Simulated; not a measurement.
# Effective masses and thermopower of ZnO under load (space group R3m)

Input:

```
ZnO
1.0
    0.01168     2.28188     2.28188
    2.28188     0.01168     2.28188
    2.28188     2.28188     0.01168
Zn O
1 1
Direct
  0.99940   0.99940   0.99940
  0.75060   0.75060   0.75060
```

These are PBEsol with spin-orbit coupling, rigid bands (plane waves, PAW) values and carry that method's errors. Condition of this run: uniaxial stress along [111] of -1 GPa (compression positive) (the target of the relaxation). How the cell was made: cell and atoms relaxed with PBEsol, then loaded as said.

| Property | Result |
|---|---|
| band gap | 0.57 eV |
| electron conductivity mass (300 K, dilute) | 0.137 mₑ |
| hole conductivity mass (300 K, dilute) | 1.77 mₑ |
| effective density of states N_c (300 K) | 1.2e18 cm⁻³ |
| effective density of states N_v (300 K) | 8.4e19 cm⁻³ |
| density-of-states mass, electrons | 0.130 mₑ |
| density-of-states mass, holes | 2.2 mₑ |
| Seebeck coefficient, n-type 1e19 cm⁻³, 300 K | -84 μV/K |
| best n-type power factor at 300 K for τ = 10 fs (best axis; densities from 1e16 to 1e21 cm⁻³ tried, whether or not they can be reached) | 1.32 μW/(cm·K²) at 3e18 cm⁻³ |
| Seebeck coefficient, p-type 1e19 cm⁻³, 300 K | 465 μV/K |

Rigid bands; masses and Seebeck coefficients take one relaxation time τ for all states and one kind of carrier; polarons and phonon drag are left out.

ZnO under load (space group R3m) is not the form stable at room temperature and pressure; it is a metastable, high-pressure, high- or low-temperature or hypothetical form.
